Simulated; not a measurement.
The reference is TiN in the rock salt structure (space group Fm-3m, No. 225; a = 4.233 Å; relaxed with 0.1 eV smearing). Axes: x, y, z lie along the cube axes.

Computed with r2SCAN/PAW, without spin-orbit coupling.

The change: every lattice vector is stretched by 1.28 %; the atoms relax in the strained cell.

Problem. Predict the stress tensor and what it implies for the stiffness.

Solution. Stress of the strained cell less that of the base (GPa, compression positive):
```
  -10.4     0.0     0.0
    0.0   -10.4     0.0
    0.0     0.0   -10.4
```

Then B = −ΔP/(ΔV/V₀) with ΔV/V₀ = 0.0389 gives secant stiffness values (nonlinear terms included at this strain): B ≈ 267 GPa.

As a check, the harmonic strain energy −½ V₀ Δσ:ε is 12 meV/atom; the computed energy rise is 12 meV/atom.

Stability against distortions was not tested. The final runs are not spin-polarised.
